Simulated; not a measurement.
The starting structures come from a database of crystals and need not be the phases stable at ambient conditions.

 Where the default PAW files enter, the runs use the earlier of the program's two default sets.

Here is the system:

```xyz
4
Lattice="3.9966 0.0000 0.0000 0.0000 6.5868 0.0000 1.9983 0.0000 3.4612" Properties=species:S:1:pos:R:3 pbc="T T T"
Be     3.9966     3.2906     2.3075
Be     1.9983     6.5839     1.1537
Te     3.9966     0.8262     2.3075
Te     1.9983     4.1196     1.1537
```

Space group of this cell: P6_3mc, wurtzite. The cell is taken as given.

Method: r2SCAN (plane waves, PAW).

The current runs along the normal of the first two printed vectors; no spin-orbit coupling. Scaled by the factor s: the length along the current (ions clamped). Meshes 10×6×10 and 8×6 across the current in all rows.

| s | mean pressure (GPa) | band gap (eV) |
|---|---|---|
| 0.97 | 1.6 | 2.30 |
| 1.00 | -0.4 | 2.59 |
| 1.03 | -1.9 | ? |

**Question.** Take the slope of the band gap against ln s from the two given rows, extrapolate to s = 1.03, and say what the run there gives.

**Answer.** Slope = (2.30 − 2.59) / ln 0.97 = 9.52 eV. The line gives 2.59 + (9.52) × ln 1.03 = 2.87 eV. The run gives 2.43 eV, 0.44 eV under the line, 157 % of the predicted step.
